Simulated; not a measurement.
# GaNi, response to strain

The parent structure is GaNi in the CsCl type structure (space group Pm-3m, No. 221; a = 2.874 Å; not spin-polarised; relaxed with 0.1 eV smearing). Axes: x, y, z lie along the cube axes.

Strains are applied to the cell and any free atomic positions relax; under biaxial strain the out-of-plane vector relaxes too.

Computed with an electronic-structure code, PBEsol, PAW, cutoff 420 eV, without spin-orbit coupling.

Notes on the quantities. pressure: mean of the normal stresses, compression positive; energy relative to the base: free energy F.

```tsv
case	pressure	energy relative to the base	volume per atom
base	0.0 GPa	0 meV/atom	11.86 Å³
biaxial strain −4.26 %, plane normal [110], relaxed out of plane	10.7 GPa	+46 meV/atom	11.32 Å³
biaxial strain +3.98 %, plane normal [110], relaxed out of plane	-5.7 GPa	+28 meV/atom	12.37 Å³
biaxial strain −0.87 %, plane normal [111], relaxed out of plane	(withheld)	(withheld)	(withheld)
isotropic strain −0.77 %	4.3 GPa	+3.6 meV/atom	11.59 Å³
uniaxial strain ε_xx = −5.42 %	11.3 GPa	+25 meV/atom	11.22 Å³
```

Problem. Complete the table.

Solution. 
- biaxial strain −0.87 %, plane normal [111], relaxed out of plane, pressure: 2.0 GPa
- biaxial strain −0.87 %, plane normal [111], relaxed out of plane, energy relative to the base: +1.9 meV/atom
- biaxial strain −0.87 %, plane normal [111], relaxed out of plane, volume per atom: 11.74 Å³

Whether these cells are dynamically stable was not tested. Seeded moments were not kept for the base. The final runs are not spin-polarised.
